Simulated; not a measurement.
## Step by step: formation energy of Mo2SiC (P6₃/mmc) from the elements

We look at the formation energy of Mo2SiC (P6₃/mmc) from the elements. Reaction: C (graphite) + Si (diamond) + 2 Mo (bcc) → Mo2SiC (P6₃/mmc). A negative value means that the right-hand side lies lower. The value is per atom of the solid.

Mo2SiC (P6₃/mmc), 8 atoms in the cell; this is a structure built by hand that this text hasn't matched to a measured one; spin state with PBE: run without spin. Conventional cell: a = 3.066 Å, b = 3.066 Å, c = 12.325 Å, α = 90.00°, β = 90.00°, γ = 120.00°.

Method: PAW, neutral cells at 0 K with nuclei at rest, on structures from PBE+D3(BJ). The program runs with its PAW set soft_1. Other levels take these structures. The lattices are those relaxed with PBE+D3(BJ), so at other levels the solids can be strained, which adds to the spread. Space groups of crystals are read within 0.01 Å.

Total energies of the cells in eV, at zero smearing width. They compare only within one column; the weights balance every element.

```json
[
 {"cell": "Mo2SiC (P6₃/mmc)", "atoms": "8", "weight": "+2", "PBE+D3(BJ)": "-21602.86017", "LDA": "-21076.42198"},
 {"cell": "C (graphite)", "atoms": "4", "weight": "−1", "PBE+D3(BJ)": "-1004.33948", "LDA": "-971.92984"},
 {"cell": "Si (diamond)", "atoms": "2", "weight": "−2", "PBE+D3(BJ)": "-1272.24642", "LDA": "-1217.29868"},
 {"cell": "Mo (bcc)", "atoms": "1", "weight": "−8", "PBE+D3(BJ)": "-4956.77401", "LDA": "-4842.88289"}
]
```

PBE+D3(BJ): 2 × (-21602.86017) − (-1004.33948) − 2 × (-1272.24642) − 8 × (-4956.77401) = -2.696 eV; dividing by 16 atoms gives -0.17 eV/atom.

LDA: 2 × (-21076.42198) − (-971.92984) − 2 × (-1217.29868) − 8 × (-4842.88289) = -3.254 eV; dividing by 16 atoms gives -0.20 eV/atom.

What follows from the PBE+D3(BJ) value: A formula unit of Mo2SiC has 4 atoms, so it forms with -0.1685 × 4 = -0.674 eV, or -65.0 kJ/mol at 96.485 kJ/mol per eV.
